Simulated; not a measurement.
By hand: surface energy of the Au(111) slab, the mean of its two faces

Consider the surface energy of the Au(111) slab, the mean of its two faces. Reaction: 6 Au (fcc) → cell A.

A: a slab of Au (fcc, Fm-3m) cut along (111), 6 atoms, hexagonal cell of 2.94 Å (7.5 Å²), symmetry P-3m1, 12.0 Å thick under 16 Å of vacuum, in-plane vectors held at the crystal's; planes from bottom to top: Au × 6; all atoms within 0.5 Å of the crystal's sites, so no reconstruction; spin state with PBE: run without spin.

Method: PAW, neutral cells at 0 K with nuclei at rest, on structures from PBE. The program runs with its PAW set soft_1. Other levels take these structures. The lattices are those relaxed with PBE, so at other levels the solids can be strained, which adds to the spread. Spin-orbit coupling is left out.

Total energies of the cells in eV, at zero smearing width. They compare only within one column; the weights balance every element.

```json
[
 {"cell": "A: Au(111) slab", "atoms": "6", "weight": "+1", "PBE+D3(BJ)": "-78909.77681", "PBEsol": "-78051.91876"},
 {"cell": "Au (fcc)", "atoms": "1", "weight": "−6", "PBE+D3(BJ)": "-13151.84197", "PBEsol": "-13008.81617"}
]
```

PBE+D3(BJ): (-78909.77681) − 6 × (-13151.84197) = 1.2750 eV; dividing by 2 × 7.487 Å² and converting at 16.022 J/m² per eV/Å² gives 1.36 J/m².

PBEsol: (-78051.91876) − 6 × (-13008.81617) = 0.9783 eV; dividing by 2 × 7.487 Å² and converting at 16.022 J/m² per eV/Å² gives 1.05 J/m².
